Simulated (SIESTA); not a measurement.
Worked example: self-consistent single point of LaBr₂ (P1, 6 atoms in the cell) in SIESTA.

Computed with GGA PBEsol, numerical atomic orbitals DZP, PseudoDojo PBEsol standard norm-conserving potentials (rewritten from UPF to PSML) run with SIESTA 5.4.2, without spin polarisation. La(II) leaves one electron per formula unit beyond the closed shells, so a magnetic state, not tried here, may lie lower.

The change in words: atoms moved at random. Reference geometry:
```xyz
6
Lattice="4.1294 0.0000 0.0000 -2.0647 3.5762 0.0000 0.0000 0.0000 15.2392" Properties=species:S:1:pos:R:3 pbc="T T T"
La     0.0000     0.0000    11.4294
La     0.0000     0.0000     3.8098
Br     0.0000     2.3841     1.8933
Br     2.0647     1.1921    13.3458
Br     2.0647     1.1921     9.5129
Br     0.0000     2.3841     5.7263
```

Reference input (self-consistent single point, DFT, GGA PBEsol, numerical atomic orbitals DZP, PseudoDojo PBEsol standard norm-conserving potentials (rewritten from UPF to PSML)): XC.functional = GGA; XC.authors = PBEsol; potentials = PseudoDojo PBEsol standard; PAO.BasisSize = DZP; PAO.EnergyShift = 0.005 Ry; MeshCutoff = 350 Ry; kgrid.MonkhorstPack = 5 5 2; OccupationFunction = FD; ElectronicTemperature = 10 K; MaxSCFIterations = 150; SCF.Mixer.Method = Pulay; SCF.Mixer.Weight = 0.25. This run's input differs from it in these lines:

```diff
@@ -18,8 +18,8 @@
 %block AtomicCoordinatesAndAtomicSpecies
-     0.000000000    0.000000000   21.598364904  1
-     0.000000000    0.000000000    7.199454968  1
-    -0.000003902    4.505353738    3.577841141  2
-     3.901753557    2.252673490   25.219978731  2
-     3.901753557    2.252673490   17.976751077  2
-    -0.000003902    4.505353738   10.821068795  2
+    -0.079775173   -0.076500868   21.589840749  1
+     0.046177207   -0.009346352    7.251694213  1
+     0.065260665    4.577955225    3.567819500  2
+     3.988025143    2.268656225   25.146745875  2
+     3.882502324    2.271920352   17.966556649  2
+    -0.098690856    4.483369876   10.870802630  2
 %endblock AtomicCoordinatesAndAtomicSpecies
```

Log, with long lists cut:

```
        iscf     Eharris(eV)        E_KS(eV)     FreeEng(eV)     dDmax    Ef(eV) dHmax(eV)
   scf:    1    -3627.849215    -3629.254498    -3629.254499  1.653189 -3.931164  1.338892
   scf:    2    -3627.320151    -3628.671469    -3628.671534  0.099301 -3.971088  4.576600
   scf:    3    -3629.234009    -3629.346554    -3629.346554  0.095912 -3.966341  1.068893
   scf:    4    -3629.420786    -3629.389894    -3629.389896  0.046076 -4.036024  0.480040
   scf:    5    -3629.399175    -3629.395544    -3629.395581  0.010340 -4.058363  0.143498
   [... 4 lines left out ...]
   scf:   10    -3629.396314    -3629.396307    -3629.396371  0.000359 -4.063504  0.004699
   scf:   11    -3629.396311    -3629.396310    -3629.396372  0.000169 -4.063497  0.000142
   scf:   12    -3629.396310    -3629.396310    -3629.396372  0.000016 -4.063485  0.000256
   scf:   13    -3629.396310    -3629.396310    -3629.396372  0.000008 -4.063485  0.000046
SCF Convergence by DM+H criterion
max |DM_out - DM_in|         :     0.0000077868
max |H_out - H_in|      (eV) :     0.0000464417
SCF cycle converged after 13 iterations

Using DM_out to compute the final energy and forces

siesta: E_KS(eV) =            -3629.3963

siesta: E_KS - E_eggbox =     -3629.3963

siesta: Atomic forces (eV/Ang):
     1    0.313309    0.285339   -0.197751
     2   -0.150113    0.083545   -0.181627
     3   -0.041648   -0.096933    0.235909
     4   -0.236511   -0.138562    0.142892
     5   -0.076897   -0.147360    0.060432
     6    0.191234    0.013869   -0.058832
   Tot   -0.000626   -0.000102    0.001022
   Max    0.313309
   Res    0.169153    sqrt( Sum f_i^2 / 3N )
   Max    0.313309    constrained

   [... lines left out ...]
siesta: FreeEng =     -3629.396372
siesta: Cell volume =        225.046542 Ang**3
siesta:         -10.75716249         -6.90482068  kBar
   [... lines left out ...]
   4  7.105   1.767   0.086   1.660   1.831   1.665   0.051  -0.071   0.048
   [... 5 lines left out ...]

mulliken: Qtot =       50.000

Mulliken Atomic Populations:
Atom #   charge [q] valence [e]  Species
     1     0.212144   10.787856  La
     2     0.203399   10.796601  La
     3    -0.102686    7.102686  Br
     4    -0.105407    7.105407  Br
     5    -0.103433    7.103433  Br
     6    -0.104017    7.104017  Br
 Total    -0.000000
```

The run converged in 13 iterations. Against the reference run the free energy rises by 5.6 meV/atom, the pressure hardly changes (-1.16 to -1.08 GPa) and the largest force goes from 0.077 to 0.468 eV/Å.

The starting cell comes from a database of computed structures (which also holds hypothetical and non-ambient phases and stackings), without a prior relaxation at this level. Its lattice was rescaled by a random factor within 2.5 % of one. For this run, on top of that: atoms moved at random. Values carry the incompleteness of an atom-centred basis.

Cost on one core of a shared machine: roughly 50 s.
